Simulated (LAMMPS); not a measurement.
MD of liquid Si at zero pressure, 1000 atoms, started from the melt; each row is its own run.

Model: classical MD, pair style meam, file AlSiMgCuFe.meam (LAMMPS).

```
T (K)  D(Si) (cm²/s)
-----  -------------
930          4.19e-6
1350         4.46e-5
1520         6.26e-5
1690         8.43e-5
1860        0.000109
2110        0.000145
2360        0.000198
2700        0.000276
```

Question: Fit an Arrhenius law, ln y = a + b / x, to these rows (x is the first column, y the second) and predict the run at x = 1180.

Answer: Least squares gives a = -6.0056 and b = -5769. The slope times kB gives an activation energy of 0.50 eV. At x = 1180 the fit predicts 1.86e-5 cm²/s. The run itself gave (2.73 ± 0.05) × 10^-5 cm²/s, so the fit is 32 % low.

Caution (row 930): enthalpy drifts during the constant-pressure average: a transition or slow ageing. Its D is thus no settled equilibrium value, and as the lowest and most remote point it steepens the fit and pulls the prediction at 1180 K down.

Caution (rows 930; 1180; 1350): this liquid lies under the melting point of about 1410 K that MEAM AlSiMgCuFe.meam gives, so it is undercooled.

Errors of D are the spread over four groups of atoms in one short run; a floor of about 5 %, a picked value, is safer.
